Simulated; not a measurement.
Start from C in the graphite type structure (space group P6_3/mmc, No. 194; a = 2.458 Å, c = 6.563 Å; layered, stacked along the Cartesian z axis). Axes: x lies along a and z along c of the hexagonal cell.

Calculations: PBEsol-D3(BJ) (PAW, without spin-orbit coupling).

Base values:

The shortest interatomic distance comes out as 2.682 bohr.

Now apply this change: the cell is compressed by 1.28 % along x with no lateral relaxation; the atoms relax in the strained cell.

Q: How does this affect the largest internal atomic displacement, energy relative to the base and shortest interatomic distance?

A: The largest internal atomic displacement comes out as 0.021 Å; the energy rises by 5.0 meV/atom; the shortest interatomic distance shrinks by 0.023 bohr to 2.659 bohr.

Whether these cells are dynamically stable was not tested.
